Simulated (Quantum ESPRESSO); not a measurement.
Quantum ESPRESSO run on ZnNi3C (Pm-3m, 5 atoms in the cell): self-consistent single point

Level of theory: PBEsol, PSlibrary PAW (PBE) pseudopotentials (plane waves; Quantum ESPRESSO 7.5).

This input was run:

```fortran
&control
  calculation = 'scf'
  prefix = 'run'
  outdir = './tmp/'
  pseudo_dir = './'
  tprnfor = .true.
  tstress = .true.
/
&system
  ibrav = 1
  celldm(1) = 7.2723350906
  nat = 5
  ntyp = 3
  ecutwfc = 50
  ecutrho = 400
  occupations = 'smearing'
  smearing = 'mp'
  degauss = 0.0036749
  input_dft = 'pbesol'
/
&electrons
  conv_thr = 1.0d-10
/
ATOMIC_SPECIES
Zn    65.3800  Zn.pbe-dn-kjpaw_psl.1.0.0.UPF
Ni    58.6934  Ni.pbe-n-kjpaw_psl.1.0.0.UPF
C     12.0110  C.pbe-n-kjpaw_psl.1.0.0.UPF
ATOMIC_POSITIONS crystal
Zn    0.0000000000    0.0000000000    0.0000000000
Ni    0.0000000000    0.5000000000    0.5000000000
Ni    0.5000000000    0.0000000000    0.5000000000
Ni    0.5000000000    0.5000000000    0.0000000000
C     0.5000000000    0.5000000000    0.5000000000
K_POINTS automatic
7 7 7  0 0 0
```

Log, with long lists cut:

```
     file Zn.pbe-dn-kjpaw_psl.1.0.0.UPF: wavefunction(s)  4S 3D renormalized
     file Ni.pbe-n-kjpaw_psl.1.0.0.UPF: wavefunction(s)  4S 3D renormalized
     file C.pbe-n-kjpaw_psl.1.0.0.UPF: wavefunction(s)  2S 2P renormalized
     G-vector sticks info
     --------------------
     sticks:   dense  smooth     PW     G-vecs:    dense   smooth      PW
     Sum        1685     845    241                51867    18325    2945

     bravais-lattice index     =            1
     lattice parameter (alat)  =       7.2723  a.u.
     unit-cell volume          =     384.6110 (a.u.)^3
     number of atoms/cell      =            5
     number of atomic types    =            3
     number of electrons       =        46.00
     number of Kohn-Sham states=           28
     kinetic-energy cutoff     =      50.0000  Ry
     charge density cutoff     =     400.0000  Ry
     scf convergence threshold =      1.0E-10
     mixing beta               =       0.7000
     number of iterations used =            8  plain     mixing
     Exchange-correlation= PBESOL
                           (   1   4  10   8   0   0   0)

     crystal axes: (cart. coord. in units of alat)
               a(1) = (   1.000000   0.000000   0.000000 )
               a(2) = (   0.000000   1.000000   0.000000 )
               a(3) = (   0.000000   0.000000   1.000000 )

     reciprocal axes: (cart. coord. in units 2 pi/alat)
               b(1) = (  1.000000  0.000000  0.000000 )
               b(2) = (  0.000000  1.000000  0.000000 )
               b(3) = (  0.000000  0.000000  1.000000 )

     ./Zn.pbe-dn-kjpaw_psl.1.0.0.UPF
     Pseudo is Projector augmented-wave + core cor, Zval = 12.0
     Shape of augmentation charge: PSQ
     Using radial grid of 1201 points,  6 beta functions with:
     Q(r) pseudized with 0 coefficients

     ./Ni.pbe-n-kjpaw_psl.1.0.0.UPF
     Pseudo is Projector augmented-wave + core cor, Zval = 10.0
     Shape of augmentation charge: PSQ
     Using radial grid of 1195 points,  6 beta functions with:
     Q(r) pseudized with 0 coefficients

     ./C.pbe-n-kjpaw_psl.1.0.0.UPF
     Pseudo is Projector augmented-wave + core cor, Zval =  4.0
     Shape of augmentation charge: PSQ
     Using radial grid of 1073 points,  4 beta functions with:
     Q(r) pseudized with 0 coefficients

     atomic species   valence    mass     pseudopotential
     Zn               12.00    65.38000     Zn( 1.00)
     Ni               10.00    58.69340     Ni( 1.00)
     C                 4.00    12.01100     C ( 1.00)

     48 Sym. Ops., with inversion, found

   Cartesian axes

     site n.     atom                  positions (alat units)
         1        Zn     tau(   1) = (   0.0000000   0.0000000   0.0000000  )
         2        Ni     tau(   2) = (   0.0000000   0.5000000   0.5000000  )
         3        Ni     tau(   3) = (   0.5000000   0.0000000   0.5000000  )
         4        Ni     tau(   4) = (   0.5000000   0.5000000   0.0000000  )
         5        C      tau(   5) = (   0.5000000   0.5000000   0.5000000  )

     number of k points=    20  Methfessel-Paxton smearing, width (Ry)=  0.0037
                       cart. coord. in units 2pi/alat
        k(    1) = (   0.0000000   0.0000000   0.0000000), wk =   0.0058309
        k(    2) = (   0.0000000   0.0000000   0.1428571), wk =   0.0349854
        k(    3) = (   0.0000000   0.0000000   0.2857143), wk =   0.0349854
   [... 17 lines left out ...]

     Dense  grid:    51867 G-vectors     FFT dimensions: (  48,  48,  48)

     Smooth grid:    18325 G-vectors     FFT dimensions: (  36,  36,  36)

     Initial potential from superposition of free atoms

     starting charge      45.9957, renormalised to      46.0000

     Self-consistent Calculation

     iteration #  1     ecut=    50.00 Ry     beta= 0.70
     Davidson diagonalization with overlap
     ethr =  1.00E-02,  avg # of iterations =  2.0

     Threshold (ethr) on eigenvalues was too large:
     Diagonalizing with lowered threshold

     Davidson diagonalization with overlap
     ethr =  9.84E-04,  avg # of iterations =  1.9

     total energy              =    -808.25610706 Ry
     estimated scf accuracy    <       0.44366749 Ry

     iteration #  2     ecut=    50.00 Ry     beta= 0.70
     Davidson diagonalization with overlap
     ethr =  9.64E-04,  avg # of iterations =  3.1

     total energy              =    -808.24056952 Ry
     estimated scf accuracy    <       1.62420989 Ry

     iteration #  3     ecut=    50.00 Ry     beta= 0.70
     Davidson diagonalization with overlap
     ethr =  9.64E-04,  avg # of iterations =  2.6

     total energy              =    -808.48233349 Ry
     estimated scf accuracy    <       0.17494182 Ry

   [... 8 blocks of this kind left out ...]

     iteration # 12     ecut=    50.00 Ry     beta= 0.70
     Davidson diagonalization with overlap
     ethr =  5.92E-12,  avg # of iterations =  1.9

     total energy              =    -808.51556068 Ry
     estimated scf accuracy    <          4.1E-10 Ry

     iteration # 13     ecut=    50.00 Ry     beta= 0.70
     Davidson diagonalization with overlap
     ethr =  8.99E-13,  avg # of iterations =  2.4

     End of self-consistent calculation

          k = 0.0000 0.0000 0.0000 (  2301 PWs)   bands (ev):

    -1.7411   4.7273   4.7273   4.7695   4.8812   4.8812   4.8812   8.2265
     8.2265   8.2265   8.5521   8.5521   8.5521   9.2110   9.2110  10.0029
    10.0029  10.5023  10.5023  10.5023  10.9119  10.9119  10.9119  11.2340
    13.9675  16.0642  16.0642  16.0642

          k = 0.0000 0.0000 0.1429 (  2297 PWs)   bands (ev):

    -1.6170   4.7060   4.7434   4.8692   4.8757   4.8757   4.8878   7.5105
     7.9791   7.9791   8.5628   8.7422   8.7422   9.1341   9.2994  10.0025
    10.2018  10.4710  10.4710  10.4792  10.9122  11.0419  11.0419  11.1695
    14.0598  15.3851  16.1950  16.1950

   [... 18 blocks of this kind left out ...]

     the Fermi energy is    11.5732 ev

!    total energy              =    -808.51556068 Ry
     estimated scf accuracy    <          4.1E-12 Ry
     smearing contrib. (-TS)   =       0.00013032 Ry
     internal energy E=F+TS    =    -808.51569101 Ry

     The total energy is F=E-TS. E is the sum of the following terms:
     one-electron contribution =     -99.77035906 Ry
     hartree contribution      =     113.05611446 Ry
     xc contribution           =    -175.10128574 Ry
     ewald contribution        =    -298.95416554 Ry
     one-center paw contrib.   =    -347.74599513 Ry

     convergence has been achieved in  13 iterations

     Forces acting on atoms (cartesian axes, Ry/au):

     atom    1 type  1   force =     0.00000000    0.00000000    0.00000000
   [... zero for the other atoms too ...]

     Total force =     0.000000     Total SCF correction =     0.000000

          total   stress  (Ry/bohr**3)                   (kbar)     P=     -187.14
  -0.00127213   0.00000000   0.00000000         -187.14        0.00        0.00
   0.00000000  -0.00127213   0.00000000            0.00     -187.14        0.00
   0.00000000   0.00000000  -0.00127213            0.00        0.00     -187.14

   JOB DONE.
```

The run converged in 13 iterations.

The starting cell comes from a database of computed structures (which also holds hypothetical and non-ambient phases and stackings), without a prior relaxation at this level. Its lattice was rescaled by a random factor within 2.5 % of one. Spin polarisation is off. With a pressure of about -19 GPa the cell is away from its equilibrium volume at this level.

Cost on one core of a shared machine: roughly 50 s.
